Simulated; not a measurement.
Structure of liquid or glassy (it is in mid-quench) alumina (Al₃₂O₄₈) (periodic cell): The frame is taken from the quench, at a set temperature of 2175 K (mean kinetic temperature of the ramp that ends there 2216 K), run with the CHGNet potential and a short-range wall. O atoms were pushed apart under 1.9 Å during the dynamics, to hinder bonds among them. The volume is set by the preparation, not predicted. It is a model cell: composition and starting density were chosen by hand, and all elements were melted together. The stretch lasted under a few ps.

```yaml
crystal:
  lattice:
    - [9.61033, 0.00000, 0.00000]
    - [0.00000, 9.61033, 0.00000]
    - [0.00000, 0.00000, 9.61033]
  atoms:
    - { symbol: Al, position: [0.42072, 0.63302, 0.84105] }
    - { symbol: Al, position: [0.94746, 0.37802, 0.76023] }
    - { symbol: Al, position: [0.19553, 0.86561, 0.86806] }
    - { symbol: Al, position: [0.67313, 0.59876, 0.70145] }
    - { symbol: Al, position: [0.44083, 0.33022, 0.69174] }
    - { symbol: Al, position: [0.98674, 0.30616, 0.09944] }
    - { symbol: Al, position: [0.53461, 0.18330, 0.16064] }
    - { symbol: Al, position: [0.91501, 0.08982, 0.59915] }
    - { symbol: Al, position: [0.32420, 0.36743, 0.25759] }
    - { symbol: Al, position: [0.22725, 0.06766, 0.13334] }
    - { symbol: Al, position: [0.86390, 0.57356, 0.21850] }
    - { symbol: Al, position: [0.84093, 0.12549, 0.99177] }
    - { symbol: Al, position: [0.66956, 0.41249, 0.98506] }
    - { symbol: Al, position: [0.78529, 0.09749, 0.26653] }
    - { symbol: Al, position: [0.63979, 0.14107, 0.52223] }
    - { symbol: Al, position: [0.85246, 0.85724, 0.81370] }
    - { symbol: Al, position: [0.89025, 0.83928, 0.49292] }
    - { symbol: Al, position: [0.23314, 0.95631, 0.50731] }
    - { symbol: Al, position: [0.99412, 0.86316, 0.11100] }
    - { symbol: Al, position: [0.09638, 0.68700, 0.34042] }
    - { symbol: Al, position: [0.60672, 0.39302, 0.38561] }
    - { symbol: Al, position: [0.43947, 0.88429, 0.66097] }
    - { symbol: Al, position: [0.45653, 0.61658, 0.17841] }
    - { symbol: Al, position: [0.85161, 0.50062, 0.50424] }
    - { symbol: Al, position: [0.68981, 0.74820, 0.03800] }
    - { symbol: Al, position: [0.15958, 0.21078, 0.88214] }
    - { symbol: Al, position: [0.47311, 0.93102, 0.30392] }
    - { symbol: Al, position: [0.47135, 0.10742, 0.89279] }
    - { symbol: Al, position: [0.41237, 0.63181, 0.48281] }
    - { symbol: Al, position: [0.18407, 0.58482, 0.04413] }
    - { symbol: Al, position: [0.10912, 0.16298, 0.33777] }
    - { symbol: Al, position: [0.20660, 0.46410, 0.54439] }
    - { symbol: O, position: [0.55478, 0.47204, 0.81658] }
    - { symbol: O, position: [0.94151, 0.22967, 0.29270] }
    - { symbol: O, position: [0.51002, 0.68173, 0.98907] }
    - { symbol: O, position: [0.49244, 0.71255, 0.69740] }
    - { symbol: O, position: [0.83671, 0.74238, 0.17074] }
    - { symbol: O, position: [0.22468, 0.33694, 0.41770] }
    - { symbol: O, position: [0.37470, 0.49719, 0.62429] }
    - { symbol: O, position: [0.92566, 0.91302, 0.67375] }
    - { symbol: O, position: [0.01965, 0.19864, 0.75676] }
    - { symbol: O, position: [0.35511, 0.24122, 0.81940] }
    - { symbol: O, position: [0.12821, 0.71311, 0.17445] }
    - { symbol: O, position: [0.07458, 0.85788, 0.44496] }
    - { symbol: O, position: [0.08805, 0.07540, 0.51478] }
    - { symbol: O, position: [0.94455, 0.61626, 0.37967] }
    - { symbol: O, position: [0.99995, 0.83741, 0.93303] }
    - { symbol: O, position: [0.21871, 0.03642, 0.92753] }
    - { symbol: O, position: [0.49001, 0.31511, 0.26692] }
    - { symbol: O, position: [0.32175, 0.49322, 0.12160] }
    - { symbol: O, position: [0.41939, 0.82905, 0.47963] }
    - { symbol: O, position: [0.75374, 0.68884, 0.55214] }
    - { symbol: O, position: [0.84064, 0.32821, 0.93170] }
    - { symbol: O, position: [0.27400, 0.68406, 0.92011] }
    - { symbol: O, position: [0.67502, 0.53859, 0.12210] }
    - { symbol: O, position: [0.85790, 0.98088, 0.13906] }
    - { symbol: O, position: [0.58170, 0.33160, 0.55106] }
    - { symbol: O, position: [0.13349, 0.41539, 0.90923] }
    - { symbol: O, position: [0.79624, 0.96550, 0.43188] }
    - { symbol: O, position: [0.49503, 0.07381, 0.61403] }
    - { symbol: O, position: [0.73027, 0.20152, 0.12786] }
    - { symbol: O, position: [0.60523, 0.07013, 0.30839] }
    - { symbol: O, position: [0.01568, 0.15263, 0.00638] }
    - { symbol: O, position: [0.26882, 0.87204, 0.69783] }
    - { symbol: O, position: [0.30996, 0.04735, 0.38145] }
    - { symbol: O, position: [0.82492, 0.21525, 0.56289] }
    - { symbol: O, position: [0.81611, 0.47590, 0.70153] }
    - { symbol: O, position: [0.76175, 0.43661, 0.35587] }
    - { symbol: O, position: [0.49236, 0.55210, 0.33964] }
    - { symbol: O, position: [0.06537, 0.46164, 0.64429] }
    - { symbol: O, position: [0.42705, 0.05075, 0.09982] }
    - { symbol: O, position: [0.75452, 0.71656, 0.85122] }
    - { symbol: O, position: [0.80731, 0.03405, 0.84567] }
    - { symbol: O, position: [0.41243, 0.77600, 0.23429] }
    - { symbol: O, position: [0.97753, 0.49571, 0.10237] }
    - { symbol: O, position: [0.24071, 0.61877, 0.44808] }
    - { symbol: O, position: [0.48172, 0.92788, 0.85147] }
    - { symbol: O, position: [0.12271, 0.97214, 0.21735] }
    - { symbol: O, position: [0.20655, 0.24809, 0.16624] }
    - { symbol: O, position: [0.56217, 0.23880, 0.99528] }
```

Method: PBE, scalar-relativistic without spin-orbit coupling (plane waves to 420 eV, PAW). Sampling: the zone centre alone; Fermi-Dirac width 0.1 eV; no spin polarisation.

**Question.** What static pressure (without the ions' kinetic part) does the frame have on this sampling and cutoff?

**Answer.** 4.37 GPa

**Question.** Give the forces on the atoms.

**Answer.** 
```json
[
 {"atom": "Al1", "Fx": "2.34", "Fy": "-1.22", "Fz": "-0.11"},
 {"atom": "Al2", "Fx": "3.09", "Fy": "-2.77", "Fz": "2.92"},
 {"atom": "Al3", "Fx": "-0.17", "Fy": "-0.48", "Fz": "-0.61"},
 {"atom": "Al4", "Fx": "0.58", "Fy": "1.90", "Fz": "2.09"},
 {"atom": "Al5", "Fx": "2.08", "Fy": "2.08", "Fz": "-0.55"},
 {"atom": "Al6", "Fx": "0.36", "Fy": "2.41", "Fz": "0.08"},
 {"atom": "Al7", "Fx": "2.53", "Fy": "-1.92", "Fz": "-0.64"},
 {"atom": "Al8", "Fx": "8.21", "Fy": "-5.49", "Fz": "4.14"},
 {"atom": "Al9", "Fx": "-3.57", "Fy": "0.01", "Fz": "0.49"},
 {"atom": "Al10", "Fx": "5.00", "Fy": "0.64", "Fz": "-5.00"},
 {"atom": "Al11", "Fx": "-2.61", "Fy": "-2.23", "Fz": "-0.80"},
 {"atom": "Al12", "Fx": "-1.74", "Fy": "-0.64", "Fz": "-0.90"},
 {"atom": "Al13", "Fx": "0.10", "Fy": "-2.38", "Fz": "-1.55"},
 {"atom": "Al14", "Fx": "3.74", "Fy": "-1.87", "Fz": "0.51"},
 {"atom": "Al15", "Fx": "0.56", "Fy": "-0.30", "Fz": "1.37"},
 {"atom": "Al16", "Fx": "0.15", "Fy": "2.13", "Fz": "2.87"},
 {"atom": "Al17", "Fx": "2.11", "Fy": "-3.22", "Fz": "2.69"},
 {"atom": "Al18", "Fx": "-3.40", "Fy": "-2.01", "Fz": "1.33"},
 {"atom": "Al19", "Fx": "-0.01", "Fy": "0.11", "Fz": "2.52"},
 {"atom": "Al20", "Fx": "4.09", "Fy": "3.26", "Fz": "4.24"},
 {"atom": "Al21", "Fx": "-5.56", "Fy": "1.33", "Fz": "-0.84"},
 {"atom": "Al22", "Fx": "3.80", "Fy": "2.18", "Fz": "2.25"},
 {"atom": "Al23", "Fx": "1.13", "Fy": "0.72", "Fz": "-4.01"},
 {"atom": "Al24", "Fx": "1.03", "Fy": "1.49", "Fz": "2.19"},
 {"atom": "Al25", "Fx": "-0.36", "Fy": "-2.78", "Fz": "-1.52"},
 {"atom": "Al26", "Fx": "-1.42", "Fy": "1.51", "Fz": "-1.64"},
 {"atom": "Al27", "Fx": "-3.64", "Fy": "0.37", "Fz": "1.45"},
 {"atom": "Al28", "Fx": "-0.89", "Fy": "-1.90", "Fz": "0.88"},
 {"atom": "Al29", "Fx": "0.94", "Fy": "2.99", "Fz": "1.45"},
 {"atom": "Al30", "Fx": "-3.10", "Fy": "-2.54", "Fz": "-1.21"},
 {"atom": "Al31", "Fx": "0.55", "Fy": "-0.72", "Fz": "3.31"},
 {"atom": "Al32", "Fx": "-0.32", "Fy": "0.01", "Fz": "0.08"},
 {"atom": "O33", "Fx": "0.35", "Fy": "0.04", "Fz": "0.05"},
 {"atom": "O34", "Fx": "0.76", "Fy": "-0.36", "Fz": "-1.42"},
 {"atom": "O35", "Fx": "2.38", "Fy": "0.53", "Fz": "3.28"},
 {"atom": "O36", "Fx": "2.29", "Fy": "-2.10", "Fz": "-1.58"},
 {"atom": "O37", "Fx": "-1.11", "Fy": "0.96", "Fz": "-1.77"},
 {"atom": "O38", "Fx": "0.27", "Fy": "-0.40", "Fz": "-1.63"},
 {"atom": "O39", "Fx": "-0.73", "Fy": "-1.72", "Fz": "0.06"},
 {"atom": "O40", "Fx": "1.17", "Fy": "-0.51", "Fz": "-5.90"},
 {"atom": "O41", "Fx": "0.05", "Fy": "0.88", "Fz": "-1.53"},
 {"atom": "O42", "Fx": "-0.71", "Fy": "-0.70", "Fz": "-0.44"},
 {"atom": "O43", "Fx": "-0.24", "Fy": "0.03", "Fz": "-3.39"},
 {"atom": "O44", "Fx": "-0.61", "Fy": "-5.23", "Fz": "-1.29"},
 {"atom": "O45", "Fx": "-0.59", "Fy": "3.32", "Fz": "-0.74"},
 {"atom": "O46", "Fx": "-1.22", "Fy": "-1.74", "Fz": "1.41"},
 {"atom": "O47", "Fx": "2.72", "Fy": "-0.62", "Fz": "-1.08"},
 {"atom": "O48", "Fx": "0.90", "Fy": "-0.12", "Fz": "1.62"},
 {"atom": "O49", "Fx": "1.16", "Fy": "-0.55", "Fz": "0.71"},
 {"atom": "O50", "Fx": "0.99", "Fy": "0.66", "Fz": "1.62"},
 {"atom": "O51", "Fx": "0.72", "Fy": "0.57", "Fz": "0.11"},
 {"atom": "O52", "Fx": "0.54", "Fy": "-1.19", "Fz": "-0.30"},
 {"atom": "O53", "Fx": "-1.20", "Fy": "1.03", "Fz": "0.27"},
 {"atom": "O54", "Fx": "-3.98", "Fy": "2.14", "Fz": "-0.52"},
 {"atom": "O55", "Fx": "0.37", "Fy": "0.07", "Fz": "-0.51"},
 {"atom": "O56", "Fx": "-1.41", "Fy": "1.52", "Fz": "-0.75"},
 {"atom": "O57", "Fx": "-1.12", "Fy": "-1.34", "Fz": "0.47"},
 {"atom": "O58", "Fx": "-0.08", "Fy": "-1.16", "Fz": "0.86"},
 {"atom": "O59", "Fx": "-1.52", "Fy": "4.12", "Fz": "-0.97"},
 {"atom": "O60", "Fx": "1.16", "Fy": "0.02", "Fz": "-0.18"},
 {"atom": "O61", "Fx": "1.23", "Fy": "0.44", "Fz": "2.30"},
 {"atom": "O62", "Fx": "-1.35", "Fy": "0.23", "Fz": "1.62"},
 {"atom": "O63", "Fx": "1.83", "Fy": "1.07", "Fz": "1.94"},
 {"atom": "O64", "Fx": "-3.64", "Fy": "0.82", "Fz": "-1.44"},
 {"atom": "O65", "Fx": "2.42", "Fy": "1.31", "Fz": "-3.33"},
 {"atom": "O66", "Fx": "-7.35", "Fy": "4.98", "Fz": "-2.70"},
 {"atom": "O67", "Fx": "-2.65", "Fy": "1.40", "Fz": "-2.88"},
 {"atom": "O68", "Fx": "4.93", "Fy": "1.63", "Fz": "-0.21"},
 {"atom": "O69", "Fx": "1.33", "Fy": "-1.87", "Fz": "3.37"},
 {"atom": "O70", "Fx": "-1.60", "Fy": "0.50", "Fz": "-1.46"},
 {"atom": "O71", "Fx": "-1.62", "Fy": "-0.35", "Fz": "1.47"},
 {"atom": "O72", "Fx": "-1.48", "Fy": "-1.09", "Fz": "1.22"},
 {"atom": "O73", "Fx": "-2.34", "Fy": "-0.85", "Fz": "0.45"},
 {"atom": "O74", "Fx": "1.00", "Fy": "1.75", "Fz": "-0.65"},
 {"atom": "O75", "Fx": "0.95", "Fy": "-1.01", "Fz": "1.58"},
 {"atom": "O76", "Fx": "-3.26", "Fy": "-0.18", "Fz": "-1.67"},
 {"atom": "O77", "Fx": "0.36", "Fy": "1.50", "Fz": "-0.78"},
 {"atom": "O78", "Fx": "-3.53", "Fy": "-1.46", "Fz": "0.58"},
 {"atom": "O79", "Fx": "-0.28", "Fy": "-0.26", "Fz": "1.03"},
 {"atom": "O80", "Fx": "-1.83", "Fy": "2.65", "Fz": "-4.43"}
]
```
(forces in eV/Å)
